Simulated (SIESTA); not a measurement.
## Relaxation of the atoms of TiTe2 (P-3m1, 3 atoms in the cell) at several settings

```xyz
3
Lattice="3.8242 0.0000 0.0000 -1.9121 3.3119 0.0000 0.0000 0.0000 6.7183" Properties=species:S:1:pos:R:3 pbc="T T T"
Ti     0.0000     0.0000     0.0000
Te     1.9121     1.1040     5.0375
Te     0.0000     2.2079     1.6807
```

Base: GGA PBE, numerical atomic orbitals DZP, PseudoDojo PBE standard norm-conserving potentials (rewritten from UPF to PSML) (SIESTA 5.4.2). Its settings: XC.functional = GGA; XC.authors = PBE; potentials = PseudoDojo PBE standard; PAO.BasisSize = DZP; PAO.EnergyShift = 0.005 Ry; MeshCutoff = 400 Ry; kgrid.MonkhorstPack = 12 12 6; OccupationFunction = FD; ElectronicTemperature = 1160.45 K; MaxSCFIterations = 150; SCF.Mixer.Method = Broyden; SCF.Mixer.Weight = 0.2; SCF.Mixer.History = 6; SCF.DM.Tolerance = 1.0E-04. Starting volume 28.36 Å³ per atom.

Each line gives the change from the base single point and the result:

- MD.TypeOfRun: default → Broyden; MD.Steps: default → 40; MD.MaxForceTol: default → 0.02 eV/Ang: pressure -0.84 GPa; largest force (vector length) 0.009 eV/Å; relaxation steps 4; free energy against the base single point -4.2 meV/atom.
- atoms moved at random; MD.TypeOfRun: default → Broyden; MD.Steps: default → 40; MD.MaxForceTol: default → 0.1 eV/Ang: pressure -0.48 GPa; largest force (vector length) 0.103 eV/Å; relaxation steps 3; free energy against the base single point -3.8 meV/atom.
- atoms moved at random; SCF.DM.Tolerance: 1.0E-04 → default; SCF.DM.Converge: default → false; SCF.H.Converge: default → false; SCF.FreeE.Converge: default → true; SCF.FreeE.Tolerance: default → 1.0E-03 eV; MD.TypeOfRun: default → Broyden; MD.Steps: default → 40; MD.MaxForceTol: default → 0.03 eV/Ang: pressure -0.86 GPa; largest force (vector length) 0.019 eV/Å; relaxation steps 7; free energy against the base single point -4.2 meV/atom.

The starting cell comes from a database of computed structures (which also holds hypothetical and non-ambient phases and stackings), without a prior relaxation at this level. Spin polarisation is off, so a magnetic state, if there is one, cannot be reached. Values carry the incompleteness of an atom-centred basis.
